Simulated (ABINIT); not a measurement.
Input and output of a self-consistent single point for CoF2 (P4_2/mnm, 6 atoms in the cell) (ABINIT).

Method: LDA (PW92)+U, PAW (JTH v2.0 LDA PAW) (plane waves; ABINIT).

The change in words: lattice scaled by 0.97; ecut: 30 Ha → 18 Ha; pawecutdg: 60 Ha → 36 Ha. Reference geometry:
```yaml
crystal:
  lattice:
    - [4.64352, 0.00000, 0.00000]
    - [0.00000, 4.64352, 0.00000]
    - [0.00000, 0.00000, 3.19916]
  atoms:
    - { symbol: Co, position: [0.00000, 0.00000, 0.00000], spin: 3.0 }
    - { symbol: Co, position: [0.50000, 0.50000, 0.50000], spin: 3.0 }
    - { symbol: F, position: [0.30434, 0.30434, 0.00000] }
    - { symbol: F, position: [0.69566, 0.69566, 0.00000] }
    - { symbol: F, position: [0.19566, 0.80434, 0.50000] }
    - { symbol: F, position: [0.80434, 0.19566, 0.50000] }
```
(The spins are starting values, not results.)

Reference input (self-consistent single point, DFT, LDA (PW92)+U, plane waves, PAW (JTH v2.0 LDA PAW)): pseudos = [Co.LDA_PW-JTH.xml, F.LDA_PW-JTH.xml]; ecut = 30 Ha; pawecutdg = 60 Ha; pawxcdev = 0; ixc = 7; usepawu = 1; lpawu = 2 -1; upawu = 3.32 0 eV; jpawu = 0 0 eV; nsppol = 2; occopt = 3; tsmear = 0.00183747 Ha. This run's input differs from it in these lines:

```diff
@@ -3,3 +3,3 @@
 pseudos "Co.LDA_PW-JTH.xml, F.LDA_PW-JTH.xml"
-acell 4.6435200000 4.6435200000 3.1991600000 Angstrom
+acell 4.5042140000 4.5042140000 3.1031850000 Angstrom
 rprim
@@ -14,10 +14,10 @@
          0.0000000000    0.0000000000    0.0000000000
-         2.3217600000    2.3217600000    1.5995800000
-         1.4132088768    1.4132088768    0.0000000000
-         3.2303111232    3.2303111232    0.0000000000
-         0.9085511232    3.7349688768    1.5995800000
-         3.7349688768    0.9085511232    1.5995800000
+         2.2521070000    2.2521070000    1.5515925000
+         1.3708124888    1.3708124888    0.0000000000
+         3.1334015112    3.1334015112    0.0000000000
+         0.8812945112    3.6229194888    1.5515925000
+         3.6229194888    0.8812945112    1.5515925000
       Angstrom
-ecut 30
-pawecutdg 60
+ecut 18
+pawecutdg 36
 pawxcdev 0
```

Log, with long lists cut:

```
--- !BeginCycle
solver: {iscf: 17, nstep: 50, nline: 4, wfoptalg: 10, }
tolerances: {tolvrs: 1.00E-10, }
...

     iter   Etot(hartree)     deltaE(h) residm    nres2    magn
 ETOT  1  -382.98790096949    -3.83E+02 3.29E+01 7.78E+01 3.585
 ETOT  2  -390.44481007954    -7.46E+00 1.13E-01 5.91E+01 5.982
 ETOT  3  -390.39522409953     4.96E-02 1.38E-01 1.06E+01 6.000
 ETOT  4  -390.42147693340    -2.63E-02 7.95E-02 9.93E+00 6.000
 ETOT  5  -390.43500431699    -1.35E-02 6.65E-03 4.67E+00 6.000
   [... 10 lines left out ...]
 ETOT 16  -390.46040647285    -1.51E-09 1.18E-03 5.50E-08 6.000
 ETOT 17  -390.46040647290    -4.39E-11 1.40E-03 1.34E-09 6.000
 ETOT 18  -390.46040647294    -4.57E-11 4.92E-04 1.69E-09 6.000
 ETOT 19  -390.46040647294     1.48E-12 5.27E-04 2.87E-11 6.000
 At SCF step   19       nres2   =  2.87E-11 < tolvrs=  1.00E-10 =>converged.

 Cartesian components of stress tensor (hartree/bohr^3)
  sigma(1 1)=  7.33645076E-05  sigma(3 2)=  0.00000000E+00
  sigma(2 2)=  7.33645076E-05  sigma(3 1)=  0.00000000E+00
  sigma(3 3)=  4.39831992E-05  sigma(2 1)=  0.00000000E+00

 Integrated electronic and magnetization densities in atomic spheres:
 Radius=ratsph(iatom), smearing ratsm=  0.0000. Diff(up-dn)=approximate z local magnetic moment.
 Atom    Radius    up_density   dn_density  Total(up+dn)  Diff(up-dn)
    1   2.10903     9.032607     6.303177     15.335784     2.729430
    2   2.10903     9.032607     6.303177     15.335784     2.729430
    3   1.40289     2.899315     2.793180      5.692495     0.106135
    4   1.40289     2.899315     2.793180      5.692495     0.106135
   [... lines left out ...]
 Total magnetization (from the atomic spheres):             5.883400
 Total magnetization (exact up - dn):                       6.000097
 Fermi (or HOMO) energy (hartree) =   0.22231   Average Vxc (hartree)=  -0.41046
 Fermi (or HOMO) energy (eV) =   6.04929   Average Vxc (eV)= -11.16907
   [... lines left out ...]
'-kT*entropy'       : -3.03481252919656E-12
total_energy        : -3.90460410237787E+02
total_energy_eV     : -1.06249681051135E+04
...

-Cartesian components of stress tensor (GPa)         [Pressure= -1.8703E+00 GPa]
- sigma(1 1)=  2.15845797E+00  sigma(3 2)=  0.00000000E+00
- sigma(2 2)=  2.15845797E+00  sigma(3 1)=  0.00000000E+00
- sigma(3 3)=  1.29403018E+00  sigma(2 1)=  0.00000000E+00

 Calculation completed.
```

The run converged in 19 iterations. Against the reference run the free energy goes up by 98.8 meV/atom, the pressure goes from -6.90 to -1.87 GPa, the largest force goes from 0.020 to 0.091 eV/Å, the gap on the mesh goes from 2.362 to 2.213 eV and the size of the net moment stays at 1.00 μB/atom. The cell and the cutoffs changed together, so these differences mix the compression with the error of the smaller basis, and the energy and pressure changes can't be read as an equation of state.

The starting cell comes from a database of computed structures (which also holds hypothetical and non-ambient phases and stackings), without a prior relaxation at this level. For this run, on top of that: lattice scaled by 0.97. Both runs are ferromagnetic, as set by the typed start, whereas the ground state of CoF2 is antiferromagnetic; other orders were not searched systematically. With U or open f shells several self-consistent states can exist.

Cost on one core of a shared machine: roughly 4 min.
